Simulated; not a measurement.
Starting geometry of a relaxation of a model of amorphous Ba12Ti12O36, as a machine-learned potential (CHGNet) left it. It is a model cell: composition and starting density were chosen by hand, and all elements were melted together.

```xyz
60
Lattice="9.9583 0.0000 0.0000 0.0000 9.9583 0.0000 0.0000 0.0000 9.9583" Properties=species:S:1:pos:R:3 pbc="T T T"
Ba     0.5836     6.4845     9.6738
Ba     7.7167     9.5935     7.7152
Ba     2.8916     3.2923     2.2428
Ba     4.4396     9.0315     2.5438
Ba     7.6906     4.1695     7.5541
Ba     2.4209     4.6026     6.4111
Ba     7.2287     2.3765     0.9617
Ba     7.8640     7.3680     4.3916
Ba     4.6282     6.9700     9.5018
Ba     5.6560     4.5972     4.2835
Ba     0.3178     9.5746     2.7513
Ba     1.2328     0.9032     8.7159
Ti     4.9079     2.0199     6.6142
Ti     1.6885     6.3786     3.3013
Ti     2.5835     1.3465     4.9043
Ti     4.4524     3.5732     9.0463
Ti     7.5217     5.9325     1.0593
Ti     1.1053     7.8131     6.4374
Ti     9.1523     3.9347     3.6661
Ti     6.8741     0.8129     4.1941
Ti     4.7176     8.4144     6.2201
Ti     4.6365     0.6084     9.3204
Ti     9.6497     1.4648     5.5038
Ti     7.6390     8.7946     0.9599
O      6.0034     6.5712     2.0247
O      5.8341     1.7299     3.0767
O      5.8621     9.2561     4.8037
O      8.5611     9.9041     5.2059
O      8.7030     2.0643     3.7501
O      9.2610     2.0150     7.1598
O      3.1606     5.5790     3.9363
O      6.5320     2.0118     5.6789
O      0.7505     7.5218     4.4902
O      2.5836     0.8394     3.1794
O      7.8089     4.4794     2.5318
O      0.3459     8.6499     7.8608
O      3.7784     2.8221     5.0401
O      6.0145     9.7080     0.4127
O      2.1268     7.3689     1.8707
O      4.4295     2.1768     0.4790
O      3.9152     0.4466     5.8639
O      8.8917     9.9307     0.3242
O      3.2540     9.5599     9.8833
O      5.7070     6.9051     6.0527
O      5.1543     9.0265     7.8572
O      8.4869     4.7485     5.0853
O      5.8210     4.5428     9.7885
O      8.5800     4.8173     9.9067
O      0.6755     4.8680     2.8333
O      1.0490     2.7314     4.8122
O      0.5513     6.2014     6.9889
O      6.0233     1.7350     8.2650
O      1.1948     0.3087     5.7409
O      3.4989     1.9160     8.0524
O      3.0018     4.6605     9.3424
O      7.2915     7.3535     9.6236
O      8.7572     7.2376     1.7447
O      7.5027     9.4704     2.7002
O      4.9384     3.9287     7.1576
O      2.9603     7.6561     6.5627
```

Computed with PBE, scalar-relativistic without spin-orbit coupling (plane waves to 420 eV, PAW). Sampling: the zone centre alone; Fermi-Dirac width 0.02 eV; no spin polarisation. The cell may change its volume, not its shape.

Cut-offs for bonds: Ba-Ba 4.73 Å, Ba-Ti 3.93 Å, Ba-O 3.72 Å, Ti-Ti 3.12 Å, Ti-O 2.42 Å, O-O 1.58 Å. Two cations that share two anions don't count as bonded, nor two that share one unless they lie closer than Ba-Ba 4.60 Å, Ba-Ti 3.82 Å, Ti-Ti 3.04 Å.

### Question
What does the relaxation do?

### Answer
The energy falls by 7 meV/atom in 15 steps, and the largest force component goes from 0.49 to 0.025 eV/Å. Self-consistency was reached. The volume changes by +1.0 %, to 997.4 Å³ (the energy change holds a step of up to some meV/atom where a fresh plane-wave basis is taken at the new cell). Stress components of up to 1.5 GPa stay. Mean coordination at one set of cut-offs (metal atoms count anions alone where O, N, F or Cl are present): Ba 8.75 to 8.75, Ti 5.00 to 5.08, O 4.58 to 4.61.

### Question
Which 12 atoms move most, and how (Å, apart from the cell's own change and a common shift)?

### Answer

| atom | dx | dy | dz |
|---|---|---|---|
| O25 | -0.07 | 0.26 | -0.24 |
| O50 | 0.14 | 0.00 | 0.28 |
| Ba1 | -0.17 | 0.26 | 0.03 |
| O39 | -0.20 | 0.05 | 0.14 |
| O35 | -0.25 | 0.03 | -0.02 |
| Ti19 | -0.21 | 0.13 | -0.05 |
| O55 | 0.20 | -0.11 | 0.01 |
| O42 | 0.10 | -0.21 | 0.00 |
| O32 | 0.00 | -0.21 | 0.09 |
| Ti16 | 0.22 | -0.04 | 0.04 |
| Ba12 | 0.09 | -0.17 | -0.10 |
| O53 | -0.03 | -0.05 | -0.21 |
